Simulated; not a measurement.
Start from MgB2 (space group P6/mmm, No. 191; relaxed with 0.1 eV smearing).

```
MgB2
1.0
    3.07530     0.00000     0.00000
   -1.53765     2.66329     0.00000
    0.00000     0.00000     3.52482
Mg B
1 2
Direct
  0.00000   0.00000   0.00000
  0.66667   0.33333   0.50000
  0.33333   0.66667   0.50000
```

Cartesian axes are those of the cell as printed.

Computed with PBE/PAW, no spin-orbit coupling.

One thing is altered: the cell is scaled by 1.0100 in all directions; the atoms relax in the strained cell.

Q: Predict the stress tensor and what it implies for the stiffness.

A: Stress of the strained cell less that of the base (GPa, compression positive):
```
   -4.9     0.0     0.0
    0.0    -4.9     0.0
    0.0     0.0    -3.1
```

Then B = −ΔP/(ΔV/V₀) with ΔV/V₀ = 0.0303 gives secant stiffness values (nonlinear terms included at this strain): B (at held cell shape, above the free-shape value) ≈ 142 GPa.

Whether these cells are dynamically stable was not tested. All final runs are without spin polarisation.
